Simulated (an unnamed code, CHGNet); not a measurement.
# Corundum Ti2O3: properties by level of theory

```tsv
level (code)	equilibrium lattice constant a (Å)	c axis length (Å)
CHGNet 0.3.0	5.026	14.480
CHGNet-r²SCAN	5.115	13.727
PBE (unnamed code)	5.099	14.015
PBEsol (unnamed code)	5.039	13.882
```

The unnamed code's density-functional and Hartree–Fock values are scalar-relativistic unless marked +SOC, with PAW data made under PBE.

The computed numbers hold no vibrational or temperature effects.

The unnamed code is a program for electronic structure.
